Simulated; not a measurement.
Consider MgSe in the rock salt structure (space group Fm-3m, No. 225; a = 5.508 Å). Axes: x, y, z lie along the cube axes.

Level of theory: PBE, PAW, 420 eV (no spin-orbit coupling).

Base values:

* **Electron mass**: 0.48 mₑ along k, 0.24 mₑ across (at X)

Modification: the cell is stretched by 1.00 % along z with no lateral relaxation; the atoms relax in the strained cell.

Q: Estimate the effect on the electron mass.

A: The electron mass changes from 0.48 mₑ along k, 0.24 mₑ across (at X) to 0.47 mₑ along k, 0.24 mₑ across (at X).

Q: How does this affect the energy relative to the base?

A: The energy increases by 0.7 meV/atom.

The levels and masses belong to the bands next to the band gap. Masses are band curvatures over ±0.01 Å⁻¹ around the edge. Along k means along the line from Γ to the band edge. No phonon test of stability was made.
